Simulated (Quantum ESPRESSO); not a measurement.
## Worked example: self-consistent single point of Al2CuIr (Cmme, 8 atoms in the cell) in Quantum ESPRESSO

Method of the run: LDA (PZ), GBRV 1.5 ultrasoft (LDA) pseudopotentials (plane waves; Quantum ESPRESSO 7.5).

Input as run:

```fortran
&CONTROL
  calculation = 'scf',
  prefix = 'pwscf',
  outdir = './tmp',
  pseudo_dir = './',
  tprnfor = .true.,
  tstress = .true.,
/
&SYSTEM
  ibrav = 0,
  nat = 8,
  ntyp = 3,
  ecutwfc = 50,
  ecutrho = 400,
  occupations = 'smearing',
  smearing = 'marzari-vanderbilt',
  degauss = 0.0099958,
/
&ELECTRONS
  conv_thr = 1.0d-10,
/
ATOMIC_SPECIES
Al    26.9815  al_lda_v1.uspp.F.UPF
Cu    63.5460  cu_lda_v1.2.uspp.F.UPF
Ir   192.2170  ir_lda_v1.2.uspp.F.UPF
CELL_PARAMETERS {angstrom}
   2.5348450000    -4.0279050000     0.0000000000
   2.5348450000     4.0279050000     0.0000000000
   0.0000000000     0.0000000000     5.2030500000
ATOMIC_POSITIONS {crystal}
Al    0.2500000000    0.2500000000    0.5000000000
Al    0.7500000000    0.7500000000    0.5000000000
Al    0.7500000000    0.2500000000    0.1718800000
Al    0.2500000000    0.7500000000    0.8281200000
Cu    0.2500000000    0.2500000000    0.0000000000
Cu    0.7500000000    0.7500000000    0.0000000000
Ir    0.2500000000    0.7500000000    0.3195800000
Ir    0.7500000000    0.2500000000    0.6804200000
K_POINTS {automatic}
4 4 4  1 1 1
```

Output, abridged:

```
     Message from routine setup:
     using ibrav=0 with symmetry is DISCOURAGED, use correct ibrav instead
     G-vector sticks info
     --------------------
     sticks:   dense  smooth     PW     G-vecs:    dense   smooth      PW
     Sum        2323    1171    333                96969    34235    5331

     bravais-lattice index     =            0
     lattice parameter (alat)  =       8.9935  a.u.
     unit-cell volume          =     716.9935 (a.u.)^3
     number of atoms/cell      =            8
     number of atomic types    =            3
     number of electrons       =        80.00
     number of Kohn-Sham states=           48
     kinetic-energy cutoff     =      50.0000  Ry
     charge density cutoff     =     400.0000  Ry
     scf convergence threshold =      1.0E-10
     mixing beta               =       0.7000
     number of iterations used =            8  plain     mixing
     Exchange-correlation= SLA  PZ   NOGX NOGC
                           (   1   1   0   0   0   0   0)

     crystal axes: (cart. coord. in units of alat)
               a(1) = (   0.532626  -0.846351   0.000000 )
               a(2) = (   0.532626   0.846351   0.000000 )
               a(3) = (   0.000000   0.000000   1.093274 )

     reciprocal axes: (cart. coord. in units 2 pi/alat)
               b(1) = (  0.938745 -0.590772  0.000000 )
               b(2) = (  0.938745  0.590772 -0.000000 )
               b(3) = ( -0.000000  0.000000  0.914684 )

     ./al_lda_v1.uspp.F.UPF
     Pseudo is Ultrasoft + core correction, Zval =  3.0
     Using radial grid of  893 points,  3 beta functions with:
     Q(r) pseudized with  8 coefficients,  rinner =    0.900   0.900   0.900
                                                       0.900   0.900

     ./cu_lda_v1.2.uspp.F.UPF
     Pseudo is Ultrasoft + core correction, Zval = 19.0
     Using radial grid of  867 points,  6 beta functions with:
     Q(r) pseudized with  8 coefficients,  rinner =    1.150   1.150   1.150
                                                       1.150   1.150

     ./ir_lda_v1.2.uspp.F.UPF
     Pseudo is Ultrasoft + core correction, Zval = 15.0
     Using radial grid of  983 points,  7 beta functions with:
     Q(r) pseudized with  8 coefficients,  rinner =    1.400   1.400   1.400
                                                       1.400   1.400

     atomic species   valence    mass     pseudopotential
     Al                3.00    26.98150     Al( 1.00)
     Cu               19.00    63.54600     Cu( 1.00)
     Ir               15.00   192.21700     Ir( 1.00)

      8 Sym. Ops., with inversion, found ( 4 have fractional translation)

   Cartesian axes

     site n.     atom                  positions (alat units)
         1        Al     tau(   1) = (   0.2663131   0.0000000   0.5466371  )
         2        Al     tau(   2) = (   0.7989393   0.0000000   0.5466371  )
         3        Al     tau(   3) = (   0.5326262  -0.4231753   0.1879120  )
         4        Al     tau(   4) = (   0.5326262   0.4231753   0.9053622  )
         5        Cu     tau(   5) = (   0.2663131   0.0000000   0.0000000  )
         6        Cu     tau(   6) = (   0.7989393   0.0000000   0.0000000  )
         7        Ir     tau(   7) = (   0.5326262   0.4231753   0.3493886  )
         8        Ir     tau(   8) = (   0.5326262  -0.4231753   0.7438856  )

     number of k points=    12  Marzari-Vanderbilt smearing, width (Ry)=  0.0100
                       cart. coord. in units 2pi/alat
        k(    1) = (   0.2346862   0.0000000   0.1143355), wk =   0.1250000
        k(    2) = (   0.2346862   0.0000000   0.3430064), wk =   0.1250000
        k(    3) = (   0.4693724   0.1476929   0.1143355), wk =   0.2500000
   [... 9 lines left out ...]

     Dense  grid:    96969 G-vectors     FFT dimensions: (  60,  60,  64)

     Smooth grid:    34235 G-vectors     FFT dimensions: (  48,  48,  45)

     Initial potential from superposition of free atoms

     starting charge      76.9912, renormalised to      80.0000

     negative rho (up, down):  7.321E-01 0.000E+00

     Self-consistent Calculation

     iteration #  1     ecut=    50.00 Ry     beta= 0.70
     Davidson diagonalization with overlap
     ethr =  1.00E-02,  avg # of iterations =  3.1

     negative rho (up, down):  5.319E-01 0.000E+00

     total energy              =   -1192.01394708 Ry
     estimated scf accuracy    <       9.75190277 Ry

     iteration #  2     ecut=    50.00 Ry     beta= 0.70
     Davidson diagonalization with overlap
     ethr =  1.00E-02,  avg # of iterations =  3.0

     negative rho (up, down):  6.176E-01 0.000E+00

     total energy              =   -1194.93040459 Ry
     estimated scf accuracy    <      22.62741738 Ry

     iteration #  3     ecut=    50.00 Ry     beta= 0.70
     Davidson diagonalization with overlap
     ethr =  1.00E-02,  avg # of iterations =  2.0

     negative rho (up, down):  6.231E-01 0.000E+00

     WARNING: integrated charge=    80.00016333, expected=    80.00000000

     total energy              =   -1197.80737590 Ry
     estimated scf accuracy    <       0.65518789 Ry

   [... 11 blocks of this kind left out ...]

     iteration # 15     ecut=    50.00 Ry     beta= 0.70
     Davidson diagonalization with overlap
     ethr =  7.24E-12,  avg # of iterations =  1.0

     negative rho (up, down):  6.247E-01 0.000E+00

     total energy              =   -1197.83975589 Ry
     estimated scf accuracy    <          1.6E-09 Ry

     iteration # 16     ecut=    50.00 Ry     beta= 0.70
     Davidson diagonalization with overlap
     ethr =  1.97E-12,  avg # of iterations =  2.2

     negative rho (up, down):  6.247E-01 0.000E+00

     End of self-consistent calculation

          k = 0.2347 0.0000 0.1143 (  4259 PWs)   bands (ev):

   -97.5531 -97.5492 -55.4043 -55.4004 -55.3969 -55.3929 -55.3827 -55.3378
   -34.1203 -34.1153 -34.0731 -34.0661 -34.0346 -34.0087   3.9799   7.6177
     8.1208   8.3668   9.4534  10.0127  10.1034  10.4864  10.6294  10.7038
    10.9906  11.0327  11.1202  11.3417  11.3885  11.4264  11.5507  11.8287
    11.9330  12.1111  12.1982  12.4248  12.6651  13.3017  13.7619  14.1738
    16.3118  16.4952  17.7246  17.9701  18.0814  18.2565  18.7789  20.0251

          k = 0.2347 0.0000 0.3430 (  4275 PWs)   bands (ev):

   -97.5531 -97.5492 -55.4043 -55.4004 -55.3969 -55.3929 -55.3827 -55.3378
   -34.1203 -34.1153 -34.0728 -34.0670 -34.0342 -34.0087   4.6720   6.1780
     8.4188   8.8923   9.4990   9.6094  10.1541  10.2029  10.3826  10.7391
    10.8074  10.9332  11.0220  11.1918  11.1997  11.2707  11.5017  11.8315
    11.9134  12.3334  12.4789  12.5886  13.1547  13.6784  13.7726  14.9867
    16.1206  16.7173  17.2306  18.0204  18.5791  18.6813  18.7786  19.3693

   [... 10 blocks of this kind left out ...]

     the Fermi energy is    15.3437 ev

!    total energy              =   -1197.83975589 Ry
     estimated scf accuracy    <          1.6E-11 Ry
     smearing contrib. (-TS)   =      -0.00034949 Ry
     internal energy E=F+TS    =   -1197.83940640 Ry

     The total energy is F=E-TS. E is the sum of the following terms:
     one-electron contribution =    -821.45550470 Ry
     hartree contribution      =     458.21484428 Ry
     xc contribution           =    -194.49230775 Ry
     ewald contribution        =    -640.10643823 Ry

     convergence has been achieved in  16 iterations

     negative rho (up, down):  6.247E-01 0.000E+00

     Forces acting on atoms (cartesian axes, Ry/au):

     atom    1 type  1   force =     0.00000000    0.00000000    0.00000000
     atom    2 type  1   force =     0.00000000    0.00000000    0.00000000
     atom    3 type  1   force =     0.00000000    0.00000000   -0.00235264
     atom    4 type  1   force =     0.00000000    0.00000000    0.00235264
     atom    5 type  2   force =     0.00000000    0.00000000    0.00000000
     atom    6 type  2   force =     0.00000000    0.00000000    0.00000000
     atom    7 type  3   force =     0.00000000    0.00000000   -0.00251818
     atom    8 type  3   force =     0.00000000    0.00000000    0.00251818

     Total force =     0.004874     Total SCF correction =     0.000004

     negative rho (up, down):  6.247E-01 0.000E+00
          total   stress  (Ry/bohr**3)                   (kbar)     P=      -53.59
  -0.00033928   0.00000000   0.00000000          -49.91        0.00        0.00
   0.00000000  -0.00036325   0.00000000            0.00      -53.44        0.00
   0.00000000   0.00000000  -0.00039029            0.00        0.00      -57.41

   JOB DONE.
```

The run converged in 16 iterations.

The starting cell comes from a database of computed structures (which also holds hypothetical and non-ambient phases and stackings), without a prior relaxation at this level. Spin polarisation is off. With a pressure of about -5 GPa the cell is away from its equilibrium volume at this level.

Cost on one core of a shared machine: roughly 70 s.
